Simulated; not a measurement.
The parent structure is SnO (space group P4/nmm, No. 129; a = 3.837 Å, c = 4.759 Å; layered, stacked along the Cartesian z axis). Axes: x, y, z lie along a, b, c of the conventional cell.

Method: Kohn–Sham DFT with the PBE-D3(BJ) functional, run with PAW and 420 eV plane waves, spin-orbit coupling left out.

It is then changed as follows: an isotropic linear strain of −2.40 %; the atoms relax in the strained cell.

Task: Predict the stress tensor and what it implies for the stiffness.

Result: Stress of the strained cell less that of the base (GPa, compression positive):
```
    4.9     0.0     0.0
    0.0     4.9     0.0
    0.0     0.0     1.9
```

Then B = −ΔP/(ΔV/V₀) with ΔV/V₀ = -0.0703 gives secant stiffness values (nonlinear terms included at this strain): B (at held cell shape, above the free-shape value) ≈ 55 GPa.

As a check, the harmonic strain energy −½ V₀ Δσ:ε is 15 meV/atom; the computed energy rise is 14 meV/atom.

No phonon test of stability was made. The final runs are not spin-polarised.
